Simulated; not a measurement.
CsPbCl3 under load (cubic perovskite without octahedral tilts, strained to space group R-3m), PBEsol with spin-orbit coupling, rigid bands. Condition of this run: uniaxial stress along [111] of -1 GPa (compression positive) (the target of the relaxation). Band gap 0.68 eV, N_c = 1.66e18 cm⁻³ and N_v = 1.47e18 cm⁻³ at 300 K, conductivity masses of 0.177 mₑ (electrons) and 0.159 mₑ (holes). Take k_BT = 0.02585 eV.

Question: A film of it is 8 nm thick. Estimate the confinement energies in an infinite well.

Answer: ħ²π²/(2m t²) = 0.376 eV·nm²/(m/mₑ × t²) gives 33.2 meV for electrons and 37.0 meV for holes, so the gap would widen to about 0.75 eV. Finite barriers and nonparabolic bands lower this, and with several valleys or bands the heaviest mass along the normal sets the lowest level, not this average.

Question: Find the intrinsic carrier density and the intrinsic Fermi level.

Answer: n_i = √(N_c N_v) exp(−E_g/2k_BT) = 1.56e18 × exp(−13.15) = 3.0e12 cm⁻³. The level lies (k_BT/2) ln(N_v/N_c) = -2 meV from mid-gap (positive towards the conduction band). Each 0.1 eV added to the gap lowers n_i by a factor of 6.9.

Question: What built-in voltage has an abrupt junction with N_A = 1e17 and N_D = 1e17 cm⁻³, all dopants ionised?

Answer: V_bi = E_g/e − (k_BT/e) ln(N_c N_v/(N_A N_D)) = 0.68 − 0.02585 × 5.50 = 0.54 V, for the computed gap.

Rigid bands with the computed gap, which at this level lies far below the measured one: the real n_i is lower by many orders of magnitude and the real built-in voltage much higher. Masses take one relaxation time for all states.
